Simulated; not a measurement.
MoSi2, response to strain

Consider MoSi2 (space group I4/mmm, No. 139; relaxed with 0.1 eV smearing).

```
CELL_PARAMETERS angstrom
     -1.60843     1.60843     3.93738
      1.60843    -1.60843     3.93738
      1.60843     1.60843    -3.93738
ATOMIC_POSITIONS crystal
  Mo 0.00000 0.00000 0.00000
  Si 0.33507 0.33507 0.00000
  Si 0.66493 0.66493 0.00000
```

Cartesian axes are those of the cell as printed.

Strains are applied to the cell and any free atomic positions relax; under biaxial strain the out-of-plane vector relaxes too; under stress the whole cell relaxes.

The values are results of PBE (PAW; 420 eV plane waves; without spin-orbit coupling), earlier PAW set, not measurements.

Notes on the quantities. energy relative to the base: free energy F; pressure: mean of the normal stresses, compression positive.

```json
[
 {"change": "base", "energy relative to the base": "0 meV/atom", "space group": "I4/mmm (No. 139)", "shortest interatomic distance": "2.598 Å", "pressure": "0.0 GPa"},
 {"change": "biaxial strain −3.60 %, plane normal [001], relaxed out of plane", "energy relative to the base": "+56 meV/atom", "space group": "I4/mmm (No. 139)", "shortest interatomic distance": "2.562 Å", "pressure": "12.9 GPa"},
 {"change": "biaxial strain −3.17 %, plane normal [001], relaxed out of plane", "energy relative to the base": "+43 meV/atom", "space group": "I4/mmm (No. 139)", "shortest interatomic distance": "2.569 Å", "pressure": "11.2 GPa"},
 {"change": "biaxial strain −2.44 %, plane normal [001], relaxed out of plane", "energy relative to the base": "+25 meV/atom", "space group": "I4/mmm (No. 139)", "shortest interatomic distance": "2.580 Å", "pressure": "8.4 GPa"},
 {"change": "biaxial strain +2.86 %, plane normal [001], relaxed out of plane", "energy relative to the base": "+30 meV/atom", "space group": "I4/mmm (No. 139)", "shortest interatomic distance": "2.567 Å", "pressure": "-7.9 GPa"},
 {"change": "isotropic strain +1.01 %", "energy relative to the base": "+7.7 meV/atom", "space group": "I4/mmm (No. 139)", "shortest interatomic distance": "2.616 Å", "pressure": "-5.8 GPa"},
 {"change": "isotropic strain +5.23 %", "energy relative to the base": "+178 meV/atom", "space group": "I4/mmm (No. 139)", "shortest interatomic distance": "2.680 Å", "pressure": "-22.0 GPa"},
 {"change": "uniaxial strain ε_yy = +1.23 %", "energy relative to the base": "+2.4 meV/atom", "space group": "Immm (No. 71)", "shortest interatomic distance": "2.596 Å", "pressure": "-2.3 GPa"},
 {"change": "uniaxial stress, 0.5 GPa compression along x", "energy relative to the base": "0.0 meV/atom", "space group": "Immm (No. 71)", "shortest interatomic distance": "2.598 Å", "pressure": "–"},
 {"change": "uniaxial stress, 8 GPa compression along x", "energy relative to the base": "+7.4 meV/atom", "space group": "Immm (No. 71)", "shortest interatomic distance": "2.606 Å", "pressure": "–"}
]
```

Beyond what the load breaks, stability against distortions was not tested. All final runs are without spin polarisation.
